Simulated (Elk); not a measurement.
**Variants of one calculation on BAs (F-43m, 2 atoms in the cell)**

BAs has the cubic space group F-43m (No. 216), the zinc blende structure, Pearson symbol cF8. Lattice parameters: a = 4.8193 Å, b = 4.8193 Å, c = 4.8193 Å, α = 90.00°, β = 90.00°, γ = 90.00°. B on 4d has 4 As at 2.087 Å (tetrahedral). As on 4a is coordinated by 4 B at 2.087 Å (tetrahedral). (Neighbours: up to the widest gap in distance over summed covalent radii, below 1.35, at either atom.)
(The calculation used a cell of 2 atoms; values per cell refer to that cell.)

Base run A: PBE, all-electron FP-LAPW, Elk's shipped species files, LAPW+lo basis run with Elk, self-consistent single point.

Its settings: xctype = 20; rgkmax = 8; stype = 3; swidth = 0.000367493 Ha; ngridk = 10 10 10; gmaxvr = 16 1/bohr; nxoapwlo = 1; rmtscf = 0.88.

The starting cell comes from a database of computed structures (which also holds hypothetical and non-ambient phases and stackings), without a prior relaxation at this level. Values depend on the basis (sphere radii, cutoffs, local orbitals), which need not be converged.

ΔF is the free energy per atom less that of run A. 

Runs:
- B: lattice scaled by 1.03
- C: ngridk: 10 10 10 → 12 12 12
- D: swidth: 0.000367493 Ha → 0.0293995 Ha
- E: nempty: default → 7.5 per atom
- F: epspot: default → 3.7e-05 Ha; epsengy: default → 0.0037 Ha
- G: nempty: default → 1 per atom
- H: broydpm: default → 0.2 0.15
- I: rgkmax: 8 → 5

| run | ΔF (meV/atom) | k-points | basis size |
|---|---|---|---|
| A | 0.00 | 73 | 293 |
| B | 48.2 | 73 | 314 |
| C | -0.21 | 116 | 290 |
| D | -101.7 | 73 | 293 |
| E | 0.00 | 73 | 293 |
| F | 0.04 | 73 | 293 |
| G | 0.00 | 73 | 293 |
| H | -0.10 | 73 | 293 |
| I | 933.1 | 73 | 89 |

Run B against A: The free energy rises by 48.2 meV/atom and the gap on the mesh goes from 1.215 to 1.298 eV.

Run F against A: The free energy is nearly the same (within 1 meV/atom) and the gap on the mesh stays at 1.215 eV.
